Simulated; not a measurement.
A hypothetical phase is included: elements placed on a structure type, which no database files for this compound.

By r2SCAN, the system below comes out a metal.

Crystal: Sb (Fd-3m, diamond, not sure to be the ambient phase, 2 atoms a cell, 40.8 Å³ an atom); planes in its conventional cell.

Level of theory: r2SCAN (plane waves, PAW).

Ballistic conductance counts the channels of both spins, as a mean over 0.1 eV about the Fermi level; spin-orbit coupling is left out.

```csv
plane,area (Å²),G/A (10¹⁵ S/m²)
(111),20.5,0.34
(110),33.5,?
(001),23.7,?
```

Q: Complete the blanks.

A: 
- (110), G/A (10¹⁵ S/m²): 0.39
- (001), G/A (10¹⁵ S/m²): 0.38
